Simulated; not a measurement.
CaF2 with two functionals, biaxial strain +4.53 %, plane normal [111], relaxed out of plane

The parent structure is CaF2 in the fluorite structure (space group Fm-3m, No. 225; a = 5.511 Å). Axes: x, y, z lie along the cube axes.

(Cell as relaxed with PBE.)

Levels (PAW): PBE (420 eV, no SOC); r2SCAN (500 eV, scalar-relativistic without spin-orbit coupling).

Each level relaxes its own structure.

| base | PBE | r2SCAN |
|---|---|---|
| volume per atom | 13.95 Å³ | 13.41 Å³ |
| lattice parameter a | 5.511 Å | 5.439 Å |
| band gap | 7.14 eV | 8.03 eV |

It is then changed as follows: tensile biaxial strain of 4.53 % in the plane normal to [111], as in epitaxy on a mismatched substrate; the out-of-plane cell vector and the atoms relax.

```csv
quantity,PBE,r2SCAN
smallest direct gap,7.08 eV,7.97 eV
mean in-plane stress (compression positive),-4.5 GPa,-5.4 GPa
out-of-plane strain,-4.03 %,-3.96 %
```

PBE's smallest direct gap lies 0.89 eV below r2SCAN's; PBE's in-plane stress lies 0.9 GPa above r2SCAN's; PBE's out-of-plane strain lies 0.07 % below r2SCAN's. Neither level is exact; r2SCAN is the comparison here, not a measurement.

Whether these cells are dynamically stable was not tested.
